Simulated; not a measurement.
This concerns the surface energy of the MgB2(0001) slab, the mean of its two faces. Reaction: 6 MgB2 (P6/mmm) → cell A.

Cell A: a slab of MgB2 (P6/mmm) cut along (0001), 18 atoms, hexagonal cell of 3.08 Å (8.2 Å²), symmetry P6mm, 19.3 Å thick under 16 Å of vacuum, in-plane vectors held at the crystal's; planes from bottom to top: (B2 | Mg) × 6, its two faces unlike (dipole correction applied); all atoms within 0.5 Å of the crystal's sites, so no reconstruction; spin state with PBE: run without spin, k-point mesh 11×11×1.
```xyz
18
Lattice="3.0775 0.0000 0.0000 -1.5387 2.6652 0.0000 0.0000 0.0000 35.3398" Properties=species:S:1:pos:R:3 pbc="T T T"
Mg     0.0000     0.0000     9.7109
B      1.5387     0.8884     7.9861
B      0.0000     1.7768     7.9861
Mg     0.0000     0.0000    13.2778
B      1.5387     0.8884    11.5051
B      0.0000     1.7768    11.5051
Mg     0.0000     0.0000    16.7927
B      1.5387     0.8884    15.0267
B      0.0000     1.7768    15.0267
Mg     0.0000     0.0000    20.3280
B      1.5387     0.8884    18.5591
B      0.0000     1.7768    18.5591
Mg     0.0000     0.0000    23.8318
B      1.5387     0.8884    22.0931
B      0.0000     1.7768    22.0931
Mg     0.0000     0.0000    27.2799
B      1.5387     0.8884    25.6112
B      0.0000     1.7768    25.6112
```

Reference: MgB2 (P6/mmm), 3 atoms in the cell, a perfect crystal on lattice vectors that match the other cells', k-point mesh 11×11×8 on the run's own vectors.

Computed with an electronic-structure code (plane waves, PAW), the program's default PAW set, cutoff 500 eV. The structures are at rest with PBE, within the held lattices; other levels are single points on them. Neutral cells; Fermi-Dirac smearing of at most 0.05 eV in the solids, energies taken to zero width. The lattices are those relaxed with PBE, so at other levels the solids can be strained. A dispersion term (D3(BJ), or D4 for r2SCAN) was computed beside these levels and is taken off wherever the name lacks it. Static lattices, no vibrational contributions. The structures are the rest points that the relaxations reached, not proven lowest. No correction for cell size.

Task: What is the computed value (r2SCAN)?

Result: 2.20 J/m², for 6 MgB2 (P6/mmm) → cell A.

The program is a first-principles code.
